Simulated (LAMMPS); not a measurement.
MD of liquid Si at zero pressure, 1728 atoms, melted from the diamond structure; each row is its own run.

Level of theory: classical MD, pair style tersoff, file SiC_1994.tersoff; code LAMMPS.

```
T (K)  D(Si) (cm²/s)
-----  -------------
2110         3.10e-6
2360         1.34e-5
2700         3.28e-5
```

**Question.** Fit an Arrhenius law, ln y = a + b / x, to these rows (x is the first column, y the second) and predict the run at x = 2190.

**Answer.** Least squares gives a = -1.8083 and b = -22720. The slope times kB gives 1.96 eV, only an average over this range: ln D against 1/T is clearly curved, steeper at the cold end, so no single activation energy holds. At x = 2190 the fit predicts 5.13e-6 cm²/s. The run itself gave (5.2 ± 0.2) × 10^-6 cm²/s, so the fit is 1.7 % low, within the run's error. That closeness is partly chance, since the straight line misses the rows it was fitted to by more than their errors.

Caution (rows 2110; 2360): enthalpy drifts during the constant-pressure average: a transition or slow ageing; fluctuation values are void.

Caution: a run this short can hold a crystal over, or a liquid under, the potential's own melting point, which these runs don't give. The liquid of this potential also stays close to fourfold coordinated, unlike the denser, metallic melt of real silicon, so its D should not be taken for the real one.

Errors of D are the spread over four groups of atoms in one short run; a floor of about 5 %, a picked value, is safer.
